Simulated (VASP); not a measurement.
BP: stress against strain

BP (zinc blende, F-43m, 11.635 Å³/atom and stress up to 0.01 GPa in the relaxed cell, cube axes along x, y and z) under a strain ε along a cube axis (axis z), the other axes held. r2SCAN in VASP (plane waves, PAW), 600 eV, 12×12×12 Γ-centred mesh, Gaussian smearing 0.05 eV; ions are relaxed, or left where forces stay under 0.02 eV/Å, within the symmetry of each cell. Stress is positive for a compressed cell.

Here s stands for strain and y for stress zz.

| strain (%) | stress zz (GPa) |
|---|---|
| -1.50 | 5.56 |
| -1.00 | 3.69 |
| -0.50 | 1.84 |
| 0.00 | 0.01 |
| 0.50 | -1.80 |
| 1.00 | -3.59 |
| 1.50 | -5.35 |
| 3.00 | ? |

Fit y of the 7 rows that show it with a straight line. Means: s 0, y 0.051. About the means, the sum of products is -25.465 and the sum of squares of s is 7.0000; the slope is their ratio. Least squares gives y = 0.051 - 3.6379·s. Residuals (row less fit): 0.052, 0.001, -0.030, -0.041, -0.032, -0.003, 0.056; standard error 0.043 (degrees of freedom: 5). The slope gives the elastic constant C11 = 364 ± 2 GPa (± standard error of the fit, which holds the terms cut off).

### Question
Predict the withheld y at s = 3.00 from the fit, and compare with the calculation.

### Answer
y = 0.051 - 3.6379 × 3.0 = -10.863 GPa. The calculation gives -10.53 GPa, 0.333 GPa above the prediction (2.1 % of the range of y in the table). The row lies outside the fitted rows, so this is an extrapolation. From the scatter of the fitted rows alone, a prediction at this place has a standard error of 0.068 GPa, so the miss is 4.9 times that.

A polynomial of degree 2 through the 12 other runs of the series gives -10.54 there, so most of the miss is curvature that the fit leaves out. Rows are the converged runs of the series near zero and its far end, less any whose ions stayed unrelaxed beside relaxed ones; series whose fitted rows scatter by over a few per cent of the range, as at a crossing or softening among them, aren't shown in this form. Most that stay on the fit to the last digits aren't either.
